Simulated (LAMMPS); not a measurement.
MD of SiC (zinc blende) at zero pressure, 1000 atoms, as a crystal; each row is its own run.

Method: classical MD, pair style tersoff, file SiC_Erhart-Albe.tersoff, run in LAMMPS.

```csv
T (K),volume (Å³/atom)
200,10.392
300,10.414
1740,10.908
2180,11.060
2610,11.200
3040,11.336
3480,11.482
```

Fit a straight line, y = a + b x, to these rows (x is the first column, y the second) and predict the run at x = 1300.

Least squares gives a = 10.322 and b = 0.0003349. At x = 1300 the fit predicts 10.757 Å³/atom. The run itself gave 10.7531 ± 0.0006 Å³/atom, so the fit is 0.04 % high.

Caution (rows 200; 300): nuclei are classical, which matters for such light atoms.

Caution (the hottest rows): a run this short can hold a crystal over the potential's own melting point, which these runs don't give.
